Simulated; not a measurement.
The reference is SiS₂ (space group Ibam, No. 72; a = 6.366 Å, b = 11.127 Å, c = 5.593 Å; made of chains). Axes: x, y, z lie along a, b, c of the conventional cell.

All numbers come from PBE, PAW, 420 eV (without spin-orbit coupling).

For the base:

| Property | Result |
|---|---|
| Volume per atom | 33.01 Å³ |

Perturbation: compressive biaxial strain of 3.58 % in the plane normal to [001], as in epitaxy on a mismatched substrate; the out-of-plane cell vector and the atoms relax.

Estimate the effect on the volume per atom.

The volume per atom shrinks by 2.31 Å³ to 30.70 Å³.

What happens to the in-plane stress?

The mean in-plane stress (compression positive) amounts to +0.1 GPa.

A biaxial case was relaxed in a doubled cell and then solved in the primitive one. Stability against distortions was not tested. No dispersion term is included, so the chains stand much too far apart here (a and b are well above the real crystal's, about 5.6 and 9.6 Å). The strain mostly closes these gaps, and the small stress understates the real crystal's resistance.
